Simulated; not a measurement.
O interstitial in bcc W. All values below come from PBE, PAW (plane waves to 420 eV).

Input file:

Input:
```yaml
crystal:
  lattice:
    - [9.55286799, 0.0, 0.0]
    - [0.0, 9.55286799, 0.0]
    - [0.0, 0.0, 9.55286799]
  atoms:
    - { symbol: W, position: [0.0, 0.0, 0.0] }
    - { symbol: W, position: [0.1666666667, 0.1666666667, 0.1666666667] }
    - { symbol: W, position: [0.0, 0.0, 0.3333333333] }
    - { symbol: W, position: [0.1666666667, 0.1666666667, 0.5] }
    - { symbol: W, position: [0.0, 0.0, 0.6666666667] }
    - { symbol: W, position: [0.1666666667, 0.1666666667, 0.8333333333] }
    - { symbol: W, position: [0.0, 0.3333333333, 0.0] }
    - { symbol: W, position: [0.1666666667, 0.5, 0.1666666667] }
    - { symbol: W, position: [0.0, 0.3333333333, 0.3333333333] }
    - { symbol: W, position: [0.1666666667, 0.5, 0.5] }
    - { symbol: W, position: [0.0, 0.3333333333, 0.6666666667] }
    - { symbol: W, position: [0.1666666667, 0.5, 0.8333333333] }
    - { symbol: W, position: [0.0, 0.6666666667, 0.0] }
    - { symbol: W, position: [0.1666666667, 0.8333333333, 0.1666666667] }
    - { symbol: W, position: [0.0, 0.6666666667, 0.3333333333] }
    - { symbol: W, position: [0.1666666667, 0.8333333333, 0.5] }
    - { symbol: W, position: [0.0, 0.6666666667, 0.6666666667] }
    - { symbol: W, position: [0.1666666667, 0.8333333333, 0.8333333333] }
    - { symbol: W, position: [0.3333333333, 0.0, 0.0] }
    - { symbol: W, position: [0.5, 0.1666666667, 0.1666666667] }
    - { symbol: W, position: [0.3333333333, 0.0, 0.3333333333] }
    - { symbol: W, position: [0.5, 0.1666666667, 0.5] }
    - { symbol: W, position: [0.3333333333, 0.0, 0.6666666667] }
    - { symbol: W, position: [0.5, 0.1666666667, 0.8333333333] }
    - { symbol: W, position: [0.3333333333, 0.3333333333, 0.0] }
    - { symbol: W, position: [0.5, 0.5, 0.1666666667] }
    - { symbol: W, position: [0.3333333333, 0.3333333333, 0.3333333333] }
    - { symbol: W, position: [0.5, 0.5, 0.5] }
    - { symbol: W, position: [0.3333333333, 0.3333333333, 0.6666666667] }
    - { symbol: W, position: [0.5, 0.5, 0.8333333333] }
    - { symbol: W, position: [0.3333333333, 0.6666666667, 0.0] }
    - { symbol: W, position: [0.5, 0.8333333333, 0.1666666667] }
    - { symbol: W, position: [0.3333333333, 0.6666666667, 0.3333333333] }
    - { symbol: W, position: [0.5, 0.8333333333, 0.5] }
    - { symbol: W, position: [0.3333333333, 0.6666666667, 0.6666666667] }
    - { symbol: W, position: [0.5, 0.8333333333, 0.8333333333] }
    - { symbol: W, position: [0.6666666667, 0.0, 0.0] }
    - { symbol: W, position: [0.8333333333, 0.1666666667, 0.1666666667] }
    - { symbol: W, position: [0.6666666667, 0.0, 0.3333333333] }
    - { symbol: W, position: [0.8333333333, 0.1666666667, 0.5] }
    - { symbol: W, position: [0.6666666667, 0.0, 0.6666666667] }
    - { symbol: W, position: [0.8333333333, 0.1666666667, 0.8333333333] }
    - { symbol: W, position: [0.6666666667, 0.3333333333, 0.0] }
    - { symbol: W, position: [0.8333333333, 0.5, 0.1666666667] }
    - { symbol: W, position: [0.6666666667, 0.3333333333, 0.3333333333] }
    - { symbol: W, position: [0.8333333333, 0.5, 0.5] }
    - { symbol: W, position: [0.6666666667, 0.3333333333, 0.6666666667] }
    - { symbol: W, position: [0.8333333333, 0.5, 0.8333333333] }
    - { symbol: W, position: [0.6666666667, 0.6666666667, 0.0] }
    - { symbol: W, position: [0.8333333333, 0.8333333333, 0.1666666667] }
    - { symbol: W, position: [0.6666666667, 0.6666666667, 0.3333333333] }
    - { symbol: W, position: [0.8333333333, 0.8333333333, 0.5] }
    - { symbol: W, position: [0.6666666667, 0.6666666667, 0.6666666667] }
    - { symbol: W, position: [0.8333333333, 0.8333333333, 0.8333333333] }
    - { symbol: O, position: [0.0, 0.083333, 0.166667] }
  host:
    repeats: [3, 3, 3]
    atoms:
      - { symbol: W, position: [0.0, 0.0, 0.0] }
      - { symbol: W, position: [0.5, 0.5, 0.5] }
basis:
  ecutwfc: 420
  ecutrho_ratio: 4
  xc_grid: 2
kpoints:
  mp_grid: { grid: [4, 4, 4], shift: [0.5, 0.5, 0.5] }
hamiltonian:
  xc: pbe
  dispersion: none
  pseudopotentials: { kind: paw }
scf:
  n_extra_bands: 86
  occupations: { method: fermi_dirac, width: 0.05 }
relax:
  f_tol: 0.02
  max_steps: 90
checkpoint:
  write: qp0m0.run
  write_every: 1000
output:
  forces: true
```

Output (later SCF tables left out, long numbers rounded):

```
WARN the atoms were moved onto the symmetric positions of the space group found under crystal.symmetry.tolerance 1.0e-5 (fractional …
Relaxation: its limit of steps is 90 (relax.max_steps)
WARN dft: RAYON_NUM_THREADS=8 ignored (pool sized by the plan → 8); use --threads N
Pseudopotentials: kind: paw
Pseudopotential: W, paw, valence charge 14
Pseudopotential: O, paw, valence charge 6
Functional definition: PBE
Crystal: 55 atoms, lattice volume = 871.769 Å³
Basis set: ecut = 420 eV, 17071 PW (Γ), exchange–correlation on 128×128×128 points (8 copies of the dense FFT grid, shifted against one another)
Bands: 467, of which v1, the nominal top of the filled ones, is band 381 counted from 1 (380 counted from 0)
Symmetry: 8 space group operations
Space group: P-4m2 (ITA 115), of the structure as read, at distance tolerance 9.6e-5 Å
k-points: 6 of 64 (time reversal used)
Initial density: superposition of atomic densities (neutral atoms: chi_scale 0, normalization atom), corrected by the library's trained network
Initial wavefunctions: pseudopotential atomic-orbital guess
Eigensolver: davidson
Functional: x = pbe(κ = 0.804, μ = 0.219515), c = pbe(β = 0.066725)
SCF iter   1: F=—  HF=-561341.703506 eV  |F-HF|=—  |Δ(HF+E_count)|=         —  Δρ=4.95e-3  dr2=7.60e-1  ethr=1.77e-3  ⟨swp⟩=4.5  Hψ=10107  notcnv=0  defer=86
all-band conjugate gradients solve this SCF's bands
preconditioner: auto → Kerker (q_TF=auto, 2.668 Å⁻¹)
SCF iter   2: F=—  HF=-561341.652245 eV  |F-HF|=—  |Δ(HF+E_count)|=   5.13e-2  Δρ=2.82e-3  dr2=2.89e-1  ethr=9.98e-5  ⟨swp⟩=1.0  Hψ=3228  notcnv=0  defer=218
SCF iter   3: F=—  HF=-561341.626020 eV  |F-HF|=—  |Δ(HF+E_count)|=   2.62e-2  Δρ=4.39e-4  dr2=4.03e-3  ethr=3.79e-5  ⟨swp⟩=2.0  Hψ=3123  notcnv=0  defer=218
SCF iter   4: F=—  HF=-561341.627800 eV  |F-HF|=—  |Δ(HF+E_count)|=   1.78e-3  Δρ=1.70e-4  dr2=6.46e-4  ethr=5.29e-7  ⟨swp⟩=2.0  Hψ=4583  notcnv=0  defer=218
SCF iter   5: F=—  HF=-561341.627710 eV  |F-HF|=—  |Δ(HF+E_count)|=   9.08e-5  Δρ=4.44e-5  dr2=4.15e-5  ethr=8.48e-8  ⟨swp⟩=2.0  Hψ=3700  notcnv=0  defer=229
SCF iter   6: F=-561341.627704 eV  HF=-561341.627705 eV  |F-HF|=1.32e-6  |Δ(HF+E_count)|=   4.14e-6  Δρ=9.23e-6  dr2=1.73e-6  ethr=1.31e-9  ⟨swp⟩=4.0  Hψ=8084  notcnv=0
SCF 1 converged in 6 iterations: F = -561341.627704 eV  dr2 = 1.73e-6
relax step   1: F+E_penalty+E_count = -561341.62770406 eV  Δ(F+E_penalty+E_count) = +0.000e0 eV  max|allowed force component| = 7.955e0 eV/Å  Δτ_max = 0.0000 Å  (6 SCF iters, dr2 threshold 1.00e-5 eV, accepted)
relax step   2: F+E_penalty+E_count = -561343.55851562 eV  Δ(F+E_penalty+E_count) = -1.931e0 eV  max|allowed force component| = 1.706e0 eV/Å  Δτ_max = 0.1980 Å  (6 SCF iters, dr2 threshold 1.00e-4 eV, accepted)
relax step   3: F+E_penalty+E_count = -561344.47781852 eV  Δ(F+E_penalty+E_count) = -9.193e-1 eV  max|allowed force component| = 5.603e-1 eV/Å  Δτ_max = 0.1912 Å  (6 SCF iters, dr2 threshold 1.00e-4 eV, accepted)
relax step   4: F+E_penalty+E_count = -561344.61477208 eV  Δ(F+E_penalty+E_count) = -1.370e-1 eV  max|allowed force component| = 8.526e-2 eV/Å  Δτ_max = 0.0453 Å  (6 SCF iters, dr2 threshold 1.96e-5 eV, accepted)
relax step   5: F+E_penalty+E_count = -561344.61668689 eV  Δ(F+E_penalty+E_count) = -1.915e-3 eV  max|allowed force component| = 8.483e-3 eV/Å  Δτ_max = 0.0081 Å  (6 SCF iters, dr2 threshold 4.54e-7 eV, accepted)
relax step   6: F+E_penalty+E_count = -561344.61668689 eV  Δ(F+E_penalty+E_count) = -3.260e-9 eV  max|allowed force component| = 8.472e-3 eV/Å  Δτ_max = 0.0000 Å  (6 SCF iters, accepted)
the relaxation is at rest under the 8 symmetry operations that the run kept from its start: a minimum is not shown …
SCF converged after 6 iterations
Stability not checked: this state was not tested for a lower state beside it, because too few of the mixer's solves of this state at the end of the SCF gave a …
Free energy (F): -561344.616687 eV
Harris-Foulkes:  -561344.616687 eV  (|F-HF|=1.16e-10)
Internal energy: -561344.348108 eV  (E = F + TS)
E sigma→0 (E₀):  -561344.482397 eV
Entropy (-TS):   -0.268579 eV (-4.883 meV/atom)
Fermi energy:    22.284813 eV
--- Per-component energies (eV) ---
  E_band       = -4597.877655
  E_kinetic    = 24476.452793
  E_local      = -33133.098861  (includes V_loc(G=0)·N_el)
  E_nonlocal   = 68.054690
  E_hartree    = 11881.499726
  E_xc         = -14489.438565
  E_vxc        = -12990.160634  (∫ρ·V_xc dr)
  E_paw        = -462530.548324  (= ΣΔE_a)
  E_vpaw       = -6782.124192  (= ΣTr[D̂ρ^β])
  E_aug_tail   = -0.000893  (compensation charges beyond the density's cutoff)
  E_ewald      = -87617.268673
  E_smearing   = -0.268579  (= −TS)
  E_closure    = -0.000000  (closes the sum)
  Σ components = -561344.616687   (vs F -561344.616687, Δ=0.00e0)
  [band-id]    e_kinetic+e_local+e_nonlocal+2·e_hartree+e_vxc+e_vpaw+e_augmentation_tail = -4597.877646   (vs E_band -4597.877655, Δ=8.42e-6)
--- Forces (eV/Å), atoms counted from 1 ---
  atom   1  W      0.00000000    -0.00604525    -0.00548580
  atom   2  W      0.00548580     0.00604525     0.00000000
  atom   3  W      0.00000000    -0.00604525     0.00548580
  atom   4  W     -0.00006613     0.00497163     0.00071665
  atom   5  W     -0.00000000    -0.00739680     0.00000000
  atom   6  W     -0.00006613     0.00497163    -0.00071665
  atom   7  W     -0.00000000     0.00085458     0.00847161
  atom   8  W      0.00295342    -0.00212927    -0.00000000
  atom   9  W     -0.00000000     0.00085458    -0.00847161
  atom  10  W     -0.00052738    -0.00162969     0.00449094
  atom  11  W      0.00000000     0.00215616     0.00000000
  atom  12  W     -0.00052738    -0.00162969    -0.00449094
  atom  13  W     -0.00000000     0.00212927    -0.00295342
  atom  14  W     -0.00847161    -0.00085458     0.00000000
  atom  15  W     -0.00000000     0.00212927     0.00295342
  atom  16  W      0.00564931    -0.00556954    -0.00128803
  atom  17  W      0.00000000     0.00761099     0.00000000
  atom  18  W      0.00564931    -0.00556954     0.00128803
  atom  19  W      0.00071665    -0.00497163     0.00006613
  atom  20  W      0.00000000     0.00739680     0.00000000
  atom  21  W      0.00071665    -0.00497163    -0.00006613
  atom  22  W     -0.00000000     0.00340494    -0.00142759
  atom  23  W     -0.00142759    -0.00340494     0.00000000
  atom  24  W     -0.00000000     0.00340494     0.00142759
  atom  25  W     -0.00128803     0.00556954    -0.00564931
  atom  26  W      0.00000000    -0.00761099     0.00000000
  atom  27  W     -0.00128803     0.00556954     0.00564931
  atom  28  W      0.00000000    -0.00373697    -0.00267871
  atom  29  W      0.00239366    -0.00220879     0.00000000
  atom  30  W      0.00000000    -0.00373697     0.00267871
  atom  31  W      0.00449094     0.00162969     0.00052738
  atom  32  W     -0.00000000    -0.00215616     0.00000000
  atom  33  W      0.00449094     0.00162969    -0.00052738
  atom  34  W     -0.00000000     0.00220879     0.00239366
  atom  35  W     -0.00267871     0.00373697     0.00000000
  atom  36  W     -0.00000000     0.00220879    -0.00239366
  atom  37  W     -0.00071665    -0.00497163     0.00006613
  atom  38  W     -0.00548580     0.00604525     0.00000000
  atom  39  W     -0.00071665    -0.00497163    -0.00006613
  atom  40  W      0.00006613     0.00497163     0.00071665
  atom  41  W      0.00142759    -0.00340494     0.00000000
  atom  42  W      0.00006613     0.00497163    -0.00071665
  atom  43  W      0.00128803     0.00556954    -0.00564931
  atom  44  W     -0.00295342    -0.00212927     0.00000000
  atom  45  W      0.00128803     0.00556954     0.00564931
  atom  46  W      0.00052738    -0.00162969     0.00449094
  atom  47  W     -0.00239366    -0.00220879    -0.00000000
  atom  48  W      0.00052738    -0.00162969    -0.00449094
  atom  49  W     -0.00449094     0.00162969     0.00052738
  atom  50  W      0.00847161    -0.00085458     0.00000000
  atom  51  W     -0.00449094     0.00162969    -0.00052738
  atom  52  W     -0.00564931    -0.00556954    -0.00128803
  atom  53  W      0.00267871     0.00373697    -0.00000000
  atom  54  W     -0.00564931    -0.00556954     0.00128803
  atom  55  O     -0.00000000     0.00000000     0.00000000
  max |Σ_I F_I| component: 6.07e-18 eV/Å
--- Band table ---
  band table: none
--- Relaxed structure (6 steps of the walk, 6 accepted, 0 SCFs on fresh bases) ---
  F+E_penalty+E_count = -561344.61668689 eV   max|allowed force component| = 8.472e-3 eV/Å
  atoms:
    - { symbol: W, position: [3.98944e-19, -0.006536, -0.018014] }
    - { symbol: W, position: [0.184681, 0.173203, 0.166667] }
    - { symbol: W, position: [3.98944e-19, -0.006536, 0.351347] }
    - { symbol: W, position: [0.167526, 0.167318, 0.500372] }
    - { symbol: W, position: [3.98944e-19, -0.000175, 0.666667] }
    - { symbol: W, position: [0.167526, 0.167318, 0.832962] }
    - { symbol: W, position: [3.98944e-19, 0.338249, -0.002488] }
    - { symbol: W, position: [0.166768, 0.500390, 0.166667] }
    - { symbol: W, position: [3.98944e-19, 0.338249, 0.335821] }
    - { symbol: W, position: [0.166774, 0.499838, 0.500420] }
    - { symbol: W, position: [3.98944e-19, 0.333276, 0.666667] }
    - { symbol: W, position: [0.166774, 0.499838, 0.832913] }
    - { symbol: W, position: [3.98944e-19, 0.666276, -0.000101] }
    - { symbol: W, position: [0.169154, 0.828417, 0.166667] }
    - { symbol: W, position: [3.98944e-19, 0.666276, 0.333434] }
    - { symbol: W, position: [0.168234, 0.830745, 0.502771] }
    - { symbol: W, position: [3.98944e-19, 0.665197, 0.666667] }
    - { symbol: W, position: [0.168234, 0.830745, 0.830562] }
    - { symbol: W, position: [0.333705, -0.000651, -0.000860] }
    - { symbol: W, position: [0.5, 0.166842, 0.166667] }
    - { symbol: W, position: [0.333705, -0.000651, 0.334193] }
    - { symbol: W, position: [0.5, 0.166534, 0.500383] }
    - { symbol: W, position: [0.333716, 0.000133, 0.666667] }
    - { symbol: W, position: [0.5, 0.166534, 0.832950] }
    - { symbol: W, position: [0.336104, 0.335922, -0.001567] }
    - { symbol: W, position: [0.5, 0.501470, 0.166667] }
    - { symbol: W, position: [0.336104, 0.335922, 0.334900] }
    - { symbol: W, position: [0.5, 0.500943, 0.500900] }
    - { symbol: W, position: [0.333500, 0.333428, 0.666667] }
    - { symbol: W, position: [0.5, 0.500943, 0.832433] }
    - { symbol: W, position: [0.333753, 0.666829, -0.000107] }
    - { symbol: W, position: [0.5, 0.833390, 0.166667] }
    - { symbol: W, position: [0.333753, 0.666829, 0.333441] }
    - { symbol: W, position: [0.5, 0.833238, 0.500167] }
    - { symbol: W, position: [0.334234, 0.665723, 0.666667] }
    - { symbol: W, position: [0.5, 0.833238, 0.833166] }
    - { symbol: W, position: [0.666295, -0.000651, -0.000860] }
    - { symbol: W, position: [0.815319, 0.173203, 0.166667] }
    - { symbol: W, position: [0.666295, -0.000651, 0.334193] }
    - { symbol: W, position: [0.832474, 0.167318, 0.500372] }
    - { symbol: W, position: [0.666284, 0.000133, 0.666667] }
    - { symbol: W, position: [0.832474, 0.167318, 0.832962] }
    - { symbol: W, position: [0.663896, 0.335922, -0.001567] }
    - { symbol: W, position: [0.833232, 0.500390, 0.166667] }
    - { symbol: W, position: [0.663896, 0.335922, 0.334900] }
    - { symbol: W, position: [0.833226, 0.499838, 0.500420] }
    - { symbol: W, position: [0.666500, 0.333428, 0.666667] }
    - { symbol: W, position: [0.833226, 0.499838, 0.832913] }
    - { symbol: W, position: [0.666247, 0.666829, -0.000107] }
    - { symbol: W, position: [0.830846, 0.828417, 0.166667] }
    - { symbol: W, position: [0.666247, 0.666829, 0.333441] }
    - { symbol: W, position: [0.831766, 0.830745, 0.502771] }
    - { symbol: W, position: [0.665766, 0.665723, 0.666667] }
    - { symbol: W, position: [0.831766, 0.830745, 0.830562] }
    - { symbol: O, position: [3.98944e-19, 0.083333, 0.166667] }
```
